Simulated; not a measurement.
Start of a relaxation of TiS2 on TiS2 on TiS2 on TiS2 (TiS2 octahedral (1T); facing S atop S, which symmetry holds and which is mostly a maximum against sliding):

```xyz
12
Lattice="3.3720 0.0000 0.0000 -1.6860 2.9202 0.0000 0.0000 0.0000 38.7400" Properties=species:S:1:pos:R:3 pbc="T T T"
S      1.6860     0.9734     9.0000
Ti     0.0000     0.0000    10.4300
S      0.0000     1.9468    11.8600
S      0.0000     1.9468    14.9600
Ti     0.0000     0.0000    16.3900
S      1.6860     0.9734    17.8200
S      1.6860     0.9734    20.9200
Ti     0.0000     0.0000    22.3500
S      0.0000     1.9468    23.7800
S      0.0000     1.9468    26.8800
Ti     0.0000     0.0000    28.3100
S      1.6860     0.9734    29.7400
```

These are PBE+D3(BJ) (plane waves to 420 eV, PAW) values and carry that method's errors. Scalar-relativistic, without spin–orbit coupling; the runs are not spin-polarised. Its k-point mesh 15×15×1, Fermi–Dirac width 0.05 eV. A dipole correction is on.

Held fixed: the whole cell; free forces relaxed under 0.012 eV/Å.

Problem. What does it relax into, and how much energy is released?

Solution. The energy falls by 0.019 eV, and the end has space group P-6m2, which the start had and the run cannot lower; the largest move of an atom within the cell is 0.204 Å (S3).

```xyz
12
Lattice="3.3720 0.0000 0.0000 -1.6860 2.9202 0.0000 0.0000 0.0000 38.7400" Properties=species:S:1:pos:R:3 pbc="T T T"
S      1.6860     0.9734     8.8025
Ti     0.0000     0.0000    10.2378
S      0.0000     1.9468    11.6561
S      0.0000     1.9468    14.9048
Ti     0.0000     0.0000    16.3289
S      1.6860     0.9734    17.7512
S      1.6860     0.9734    20.9888
Ti     0.0000     0.0000    22.4111
S      0.0000     1.9468    23.8352
S      0.0000     1.9468    27.0839
Ti     0.0000     0.0000    28.5022
S      1.6860     0.9734    29.9375
```
